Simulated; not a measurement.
Start from ZrS2 in the CdI2 type structure (space group P-3m1, No. 164; a = 3.6348 Å, c = 5.7197 Å; layered, stacked along the Cartesian z axis).

It is then changed as follows: cell and atoms relaxed at a pressure of 9 GPa.

Levels (PAW): PBE-D3(BJ) (420 eV, no spin-orbit coupling); r2SCAN (500 eV, no spin-orbit coupling); PBE+SOC (420 eV, spin-orbit coupling included).

One geometry, relaxed with PBE-D3(BJ), under each level:

```json
[
 {"level": "PBE-D3(BJ)", "band gap": "zero", "hole mass": "–"},
 {"level": "r2SCAN", "band gap": "0.12 eV", "hole mass": "0.15 mₑ along c, 0.67 mₑ across (at Γ)"},
 {"level": "PBE+SOC", "band gap": "zero", "hole mass": "–"}
]
```

Single points use the geometry relaxed with PBE-D3(BJ). Their cutoffs differ, which shifts pressures a little. The mesh was chosen for an insulator and is coarse for the gapless case. The spin-orbit shifts are approximate. Load acts through the strain it causes; cell and atoms are relaxed under it. Effective masses come from finite differences of ±0.01 Å⁻¹. No phonon test of stability was made. No other phases were tried under pressure. The runs without spin-orbit coupling are not spin-polarised. A zero or small gap of ZrS2 under pressure 9 GPa can be the functional's error rather than a property of the material.
